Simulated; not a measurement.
A computed series for KCl: response to strain

The reference is KCl in the rock salt structure (space group Fm-3m, No. 225; a = 6.381 Å). Axes: x, y, z lie along the cube axes.

Strains are applied to the cell and any free atomic positions relax; under biaxial strain the out-of-plane vector relaxes too.

Method: PBE/PAW, no SOC.

```json
[
 {"case": "base", "out-of-plane strain": "–", "band gap": "5.05 eV", "shortest interatomic distance": "3.191 Å"},
 {"case": "biaxial strain −2.08 %, plane normal [111], relaxed out of plane", "out-of-plane strain": "+1.94 %", "band gap": "5.09 eV", "shortest interatomic distance": "3.168 Å"},
 {"case": "biaxial strain −0.83 %, plane normal [111], relaxed out of plane", "out-of-plane strain": "+0.78 %", "band gap": "5.07 eV", "shortest interatomic distance": "3.181 Å"},
 {"case": "biaxial strain −0.42 %, plane normal [111], relaxed out of plane", "out-of-plane strain": "___", "band gap": "5.06 eV", "shortest interatomic distance": "3.186 Å"},
 {"case": "biaxial strain +0.42 %, plane normal [111], relaxed out of plane", "out-of-plane strain": "-0.39 %", "band gap": "5.02 eV", "shortest interatomic distance": "___"},
 {"case": "biaxial strain +0.83 %, plane normal [111], relaxed out of plane", "out-of-plane strain": "-0.78 %", "band gap": "___", "shortest interatomic distance": "3.200 Å"},
 {"case": "biaxial strain +1.25 %, plane normal [111], relaxed out of plane", "out-of-plane strain": "-1.18 %", "band gap": "4.97 eV", "shortest interatomic distance": "3.205 Å"},
 {"case": "biaxial strain +1.67 %, plane normal [111], relaxed out of plane", "out-of-plane strain": "-1.59 %", "band gap": "4.95 eV", "shortest interatomic distance": "3.210 Å"},
 {"case": "biaxial strain +2.08 %, plane normal [111], relaxed out of plane", "out-of-plane strain": "-1.99 %", "band gap": "4.92 eV", "shortest interatomic distance": "3.214 Å"},
 {"case": "biaxial strain +2.50 %, plane normal [111], relaxed out of plane", "out-of-plane strain": "-2.40 %", "band gap": "4.90 eV", "shortest interatomic distance": "___"}
]
```

Question: Some entries are withheld; estimate them.

Answer: 
- biaxial strain −0.42 %, plane normal [111], relaxed out of plane, out-of-plane strain: +0.40 %
- biaxial strain +0.42 %, plane normal [111], relaxed out of plane, shortest interatomic distance: 3.196 Å
- biaxial strain +0.83 %, plane normal [111], relaxed out of plane, band gap: 5.00 eV
- biaxial strain +2.50 %, plane normal [111], relaxed out of plane, shortest interatomic distance: 3.219 Å

No phonon test of stability was made.
